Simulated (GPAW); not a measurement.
Band structure of HgS (P3_221, 6 atoms in the cell).

```xyz
6
Lattice="4.4307 0.0000 0.0000 -2.2154 3.8371 0.0000 0.0000 0.0000 9.7456" Properties=species:S:1:pos:R:3 pbc="T T T"
Hg     1.0702     0.0000     6.4971
Hg    -0.5351     0.9269     3.2485
Hg     1.6802     2.9103     0.0000
S      2.4080     0.0000     1.6243
S     -1.2040     2.0854     8.1213
S      1.0113     1.7517     4.8728
```

Computed with PBE, GPAW PAW datasets PBE (gpaw-data 1.0.1) (plane waves; GPAW).

Settings: mode = pw; ecut = 550 eV; xc = PBE; kpts = 5 5 2; mesh shift (steps) = 0 0 0; occupations.name = fermi-dirac; occupations.width = 0 eV; nbands = -6; convergence.density = 1e-05 e/electron; convergence.bands = -4; symmetry.symmorphic = false; symmetry.tolerance = 0.0005; maxiter = 150; bandpath_npoints = 40.

The starting cell comes from a database of computed structures (which also holds hypothetical and non-ambient phases and stackings), without a prior relaxation at this level. Spin-orbit coupling is off.

### Question
Predict the gap along the standard path and the places of the band edges.

### Answer
The gap along the path is 1.70 eV, from a point between Γ and A to Γ; the smallest direct gap on it is 1.72 eV.

Levels in eV from the top of the valence band on the SCF mesh, bands 33 to 40:
```tsv
point	33	34	35	36	37	38	39	40
Γ	-1.20	-0.10	-0.01	-0.01	1.71	3.47	3.47	4.74
M	-1.54	-0.74	-0.52	-0.38	2.31	3.21	3.36	3.56
K	-2.12	-0.78	-0.57	-0.57	2.92	3.05	3.05	5.25
A	-1.12	-0.06	0.00	0.00	2.51	2.51	3.22	4.65
L	-1.44	-1.34	-0.44	-0.43	2.41	3.12	3.33	4.09
H	-1.71	-1.29	-1.29	-0.48	3.12	3.51	3.51	4.90
```
